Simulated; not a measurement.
## A computed series for GaSe: thickness series

Start from GaSe in the beta-GaS type structure (space group P6_3/mmc, No. 194; a = 3.705 Å, c = 15.508 Å; layered, stacked along the Cartesian z axis).

Free-standing slabs (4 atom(s) a layer) normal to the stacking axis with 15 Å of vacuum; in-plane cell relaxed.

Levels (PAW): PBEsol-D3(BJ) (420 eV, scalar-relativistic without spin-orbit coupling); r2SCAN (500 eV, without spin-orbit coupling); HSE06 (420 eV, no SOC).

Band gaps by level, all at the geometries relaxed with PBEsol-D3(BJ):

| case | PBEsol-D3(BJ) | r2SCAN | HSE06 |
|---|---|---|---|
| base | 0.82 eV | 1.25 eV | 1.68 eV |
| 1 layer | 2.32 eV | [?] | [?] |
| 2 layers | 1.64 eV | 2.06 eV | [?] |

Problem. Complete the table.

Solution. 
- 1 layer, r2SCAN: 2.80 eV
- 1 layer, HSE06: 3.18 eV
- 2 layers, HSE06: 2.47 eV

Single points use the geometry relaxed with PBEsol-D3(BJ). The hybrid gap comes from the SCF mesh plus the semilocal run's edge points and a few special points and is an upper bound. Stability against distortions was not tested.
